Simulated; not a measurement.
Start from GaN in the zinc blende structure (space group F-43m, No. 216; a = 4.5485 Å). Axes: x, y, z lie along the cube axes.

All numbers come from PBE, no SOC.

One thing is altered: uniaxial strain ε_zz = −2.50 %, all other strain components held at zero, atoms relaxed at fixed cell.

Problem. Predict the stress tensor and what it implies for the stiffness.

Solution. Stress of the strained cell less that of the base (GPa, compression positive):
```
   3.61    0.00    0.00
   0.00    3.61    0.00
   0.00    0.00    6.47
```

Then −Δσ_ii/ε with ε = -0.0250 gives secant stiffness values (nonlinear terms included at this strain): C33 ≈ 259 GPa, C13 ≈ 144 GPa and C23 ≈ 144 GPa.

As a check, the harmonic strain energy −½ V₀ Δσ:ε is 5.9 meV/atom; the computed energy rise is 5.9 meV/atom.

No phonon test of stability was made. This is not the structure that GaN has at room temperature and ambient pressure.
